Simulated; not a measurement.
For WTe2 (model structure, from the CdCl2 type, R-3m, No. 166), PBEsol (plane waves, PAW) gives:

- equilibrium lattice constant a: 3.448 Å
- c axis length: 20.895 Å

**Question.** What does PBE-D3(BJ) (PAW) give for the same quantities?

**Answer.** 
- lattice constant a: 3.452 Å (goes up by 0.1 %)
- lattice parameter c: 20.566 Å (drops by 1.6 %)

Changes are worked out from the printed values.

The PBE-D3(BJ) run warned that a distance in its relaxed structure lies near a switch of the dispersion term, which can move the cell.

Unless a cell is named, each level is at its own relaxed cell (PBEsol 23.91, PBE-D3(BJ) 23.58 Å³/atom).

Levels without +SOC leave out spin–orbit coupling, which shifts energies and cells of such heavy elements.

The program's density-functional and Hartree–Fock values are scalar-relativistic unless marked +SOC, with PAW data made under PBE.

A model structure was made by putting elements into a prototype or built by hand; it is no filed structure, need not be a known phase, and can be a saddle point held by its symmetry.

The program is a first-principles code.
